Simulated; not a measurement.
Worked example: relaxation of the atoms of HgF (I4mm, 4 atoms in the cell).

Method of the run: LDA (PW92), default PAW files made with PBE (plane waves).

The change in words: one atom moved by 0.15 angstrom; relax: default → atoms; relax.f_tol: default → 0.2 eV/Å. Reference geometry:
```
CELL_PARAMETERS angstrom
     -1.83496     1.83496     5.53932
      1.83496    -1.83496     5.53932
      1.83496     1.83496    -5.53932
ATOMIC_POSITIONS crystal
  Hg 0.88452 0.88452 0.00000
  Hg 0.11548 0.11548 0.00000
  F  0.68815 0.68815 0.00000
  F  0.31185 0.31185 0.00000
```

Reference input (self-consistent single point, DFT, LDA (PW92), plane waves, default PAW files made with PBE): basis.ecutwfc = 420 eV; kpoints.mp_grid.grid = 9 9 9; hamiltonian.xc = lda; hamiltonian.pseudopotentials = {kind: paw} (the program's default PAW files); scf.occupations.method = fixed. This run's input differs from it in these lines:

```diff
@@ -7,3 +7,3 @@
   atoms:
-    - { symbol: Hg, position: [0.88452000, 0.88452000, 0.00000000] }
+    - { symbol: Hg, position: [0.89806000, 0.89806000, 0.00000000] }
     - { symbol: Hg, position: [0.11548000, 0.11548000, 0.00000000] }
@@ -23,2 +23,4 @@
     method: fixed
+relax:
+  f_tol: 0.2
 output:
```

Output (repeated stretches shortened):

```
   [... SCF lines of the steps left out ...]
relax step   1: F+E_penalty+E_count = -28631.10966524 eV  Δ(F+E_penalty+E_count) = +0.000e0 eV  max|allowed force component| = 3.049e0 eV/Å  Δτ_max = 0.0000 Å  (6 SCF iters, dr2 threshold 1.00e-4 eV, accepted)
relax step   2: F+E_penalty+E_count = -28631.29438676 eV  Δ(F+E_penalty+E_count) = -1.847e-1 eV  max|allowed force component| = 1.003e0 eV/Å  Δτ_max = 0.1521 Å  (7 SCF iters, dr2 threshold 1.00e-4 eV, accepted)
relax step   3: F+E_penalty+E_count = -28631.35633045 eV  Δ(F+E_penalty+E_count) = -6.194e-2 eV  max|allowed force component| = 5.239e-1 eV/Å  Δτ_max = 0.0902 Å  (7 SCF iters, dr2 threshold 6.29e-5 eV, accepted)
relax step   4: F+E_penalty+E_count = -28631.36371742 eV  Δ(F+E_penalty+E_count) = -7.387e-3 eV  max|allowed force component| = 2.080e-2 eV/Å  Δτ_max = 0.0167 Å  (7 SCF iters, accepted)
the relaxation is at rest under the 8 symmetry operations that the run kept from its start: a minimum is not shown …
Free energy (F): -28631.363717 eV
Internal energy: -28631.363717 eV  (E = F + TS)
E sigma→0 (E₀):  -28631.363717 eV
Fermi energy:    7.195397 eV
--- Forces (eV/Å), atoms counted from 1 ---
  atom   1  Hg    -0.00000000     0.00000000    -0.02081395
  atom   2  Hg     0.00000000    -0.00000000     0.01556006
  atom   3  F     -0.00000000     0.00000000     0.00410246
  atom   4  F      0.00000000     0.00000000     0.00110585
--- Stress (GPa, compression-positive) ---
       -3.339959       0.000000       0.000000
        0.000000      -3.339959      -0.000000
   [... lines left out ...]
  atoms:
    - { symbol: Hg, position: [0.8884739431028654, 0.8884739431028654, 1.5579618015185067e-35] }
    - { symbol: Hg, position: [0.11832745832384196, 0.11832745832384196, -4.66568560560016e-34] }
    - { symbol: F, position: [0.6970101051243351, 0.6970101051243351, -5.0920751512789085e-34] }
    - { symbol: F, position: [0.30972849344895736, 0.30972849344895736, 9.601964576727218e-34] }
```

The run converged. 

Summary of the result:
```
Quantity                                                  Result
------------------------------------------------  --------------
Free energy E − TS (on the zero of these files)   -28631.3637 eV
Top of the valence band (on the code's own zero)         7.20 eV
Gap on the k-point mesh                                  1.70 eV
Pressure                                               -4.44 GPa
Largest force (vector length)                         0.021 eV/Å
Relaxation steps                                               4
```

The starting cell comes from a database of computed structures (which also holds hypothetical and non-ambient phases and stackings), without a prior relaxation at this level. Its lattice was rescaled by up to half a per cent. For this run, on top of that: one atom moved by 0.15 angstrom. Spin-orbit coupling is off. The relaxation keeps the symmetry of its start, so its end need not be a minimum. The program's pressure includes its estimate of the finite-basis (Pulay) stress.

Cost on one core of a shared machine: roughly 70 s.

Keys are those of the program.
